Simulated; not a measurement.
**Pressure series in BiOF**

Start from BiOF (space group P4/nmm, No. 129; a = 3.737 Å, c = 6.163 Å).

Cell and atoms are relaxed at each pressure.

All numbers come from PBEsol (plane waves to 420 eV, PAW, spin-orbit coupling left out).

```tsv
P (GPa)	V (Å³/atom)
-2.00	14.641
-0.99	14.484
2.99	13.958
6.98	13.525
15.00	12.833
30.00	11.897
50.00	11.028
```

Problem. Fit a third-order Birch–Murnaghan equation of state.

Solution. Least squares on P(V) = (3B₀/2)[(V₀/V)^(7/3) − (V₀/V)^(5/3)]·[1 + (3/4)(B₀′ − 4)((V₀/V)^(2/3) − 1)] gives V₀ = 14.34 Å³/atom, B₀ ≈ 100 GPa (rounded to one significant figure, too coarse to rebuild the curve) and B₀′ = 4.5.

Load acts through the strain it causes; cell and atoms are relaxed under it. No phonon test of stability was made. No other phases were tried under pressure.

The program is a quantum-chemistry and plane-wave code.
